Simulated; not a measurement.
Input and output of a self-consistent single point for KNbO₃ (P1, 5 atoms in the cell) (unnamed code).

Computed with PBE, PAW files (plane waves; the unnamed code).

The change in words: atoms moved at random. Reference geometry:
```
KNbO3
1.0
    4.06273     0.00000     0.00000
    0.00000     4.06273     0.00000
    0.00000     0.00000     4.16126
K Nb O
1 1 3
Direct
  0.50000   0.50000   0.49995
  0.00000   0.00000   0.01492
  0.50000   0.00000   0.97414
  0.00000   0.50000   0.97414
  0.00000   0.00000   0.47165
```

Reference input (self-consistent single point, DFT, PBE, plane waves, PAW files): basis.ecutwfc = 420 eV; kpoints.mp_grid.grid = 7 7 7; hamiltonian.xc = pbe; hamiltonian.pseudopotentials = {kind: paw} (the program's default PAW files); scf.occupations.method = fixed. This run's input differs from it in these lines:

Unnamed-code input:
```diff
@@ -7,7 +7,7 @@
   atoms:
-    - { symbol: K, position: [0.50000000, 0.50000000, 0.49995000] }
-    - { symbol: Nb, position: [0.00000000, 0.00000000, 0.01492000] }
-    - { symbol: O, position: [0.50000000, 0.00000000, 0.97414000] }
-    - { symbol: O, position: [0.00000000, 0.50000000, 0.97414000] }
-    - { symbol: O, position: [0.00000000, 0.00000000, 0.47165000] }
+    - { symbol: K, position: [0.50954400, 0.48632800, 0.49365400] }
+    - { symbol: Nb, position: [0.00395100, 0.00353000, 0.03155600] }
+    - { symbol: O, position: [0.49843800, 0.00617500, 0.97005800] }
+    - { symbol: O, position: [-0.00101200, 0.50425500, 0.98167300] }
+    - { symbol: O, position: [-0.01092100, -0.00028800, 0.45785900] }
 basis:
```

Output, abridged:

```
SCF iter   1: F=—  HF=-7798.891471 eV  |F-HF|=—  |Δ(HF+E_count)|=         —  Δρ=7.25e-2  dr2=4.99e0  ethr=3.10e-3  ⟨swp⟩=4.6  Hψ=18220  notcnv=0  defer=459
all-band conjugate gradients solve this SCF's bands
preconditioner: auto → Resta (q_TF=auto, 2.493 Å⁻¹)
SCF iter   2: F=—  HF=-7797.770304 eV  |F-HF|=—  |Δ(HF+E_count)|=    1.12e0  Δρ=4.07e-2  dr2=8.75e-1  ethr=3.10e-3  ⟨swp⟩=2.8  Hψ=9090  notcnv=0  defer=332
   [... lines left out ...]
SCF iter   7: F=—  HF=-7797.520703 eV  |F-HF|=—  |Δ(HF+E_count)|=   1.77e-5  Δρ=4.05e-4  dr2=1.58e-4  ethr=1.91e-6  ⟨swp⟩=2.2  Hψ=7063  notcnv=0  defer=516
SCF iter   8: F=—  HF=-7797.520685 eV  |F-HF|=—  |Δ(HF+E_count)|=   1.86e-5  Δρ=1.29e-4  dr2=1.58e-5  ethr=3.94e-7  ⟨swp⟩=2.0  Hψ=4336  notcnv=0  defer=226
SCF iter   9: F=—  HF=-7797.520712 eV  |F-HF|=—  |Δ(HF+E_count)|=   2.70e-5  Δρ=1.51e-5  dr2=1.04e-7  ethr=3.94e-8  ⟨swp⟩=2.9  Hψ=8222  notcnv=0  defer=195
SCF iter  10: F=-7797.520712 eV  HF=-7797.520712 eV  |F-HF|=2.28e-8  |Δ(HF+E_count)|=   9.94e-8  Δρ=7.29e-6  dr2=3.37e-8  ethr=2.50e-10  ⟨swp⟩=10.7  Hψ=21590  notcnv=0
SCF 1 converged in 10 iterations: F = -7797.520712 eV  dr2 = 3.37e-8
Free energy (F): -7797.520712 eV
Internal energy: -7797.520712 eV  (E = F + TS)
E sigma→0 (E₀):  -7797.520712 eV
Fermi energy:    7.620822 eV
--- Forces (eV/Å), atoms counted from 1 ---
  atom   1  K     -0.11199307     0.21924599     0.21744828
  atom   2  Nb     0.11378295    -0.14559624    -1.69554498
  atom   3  O     -0.20505259    -0.04766907     0.20833462
  atom   4  O      0.02235043    -0.06512672    -0.01298858
  atom   5  O      0.18090679     0.03915230     1.28272338
--- Stress (GPa, compression-positive) ---
       -5.849240      -0.108660       0.233777
       -0.108660      -5.166858       0.108924
        0.233777       0.108924       6.333024
  P = ⅓ Tr σ = -1.5610 GPa (-15.610 kbar)
  The stress holds the Pulay correction. Without it, at fixed plane waves, as pw.x and ABINIT print it: P = -1.8510 GPa
```

The run converged in 10 iterations. Against the reference run the free energy goes up by 8.6 meV/atom, the pressure goes from -6.11 to -1.56 GPa, the largest force goes from 0.841 to 1.706 eV/Å and the gap on the mesh goes from 1.566 to 1.608 eV.

The starting cell comes from a database of computed structures (which also holds hypothetical and non-ambient phases and stackings), without a prior relaxation at this level. Its lattice was rescaled by a random factor within 2.5 % of one. For this run, on top of that: atoms moved at random. Forces in this geometry exceed 1 eV/Å. The unnamed code's pressure includes its estimate of the finite-basis (Pulay) stress.

Cost on one core of a shared machine: roughly 30 s.
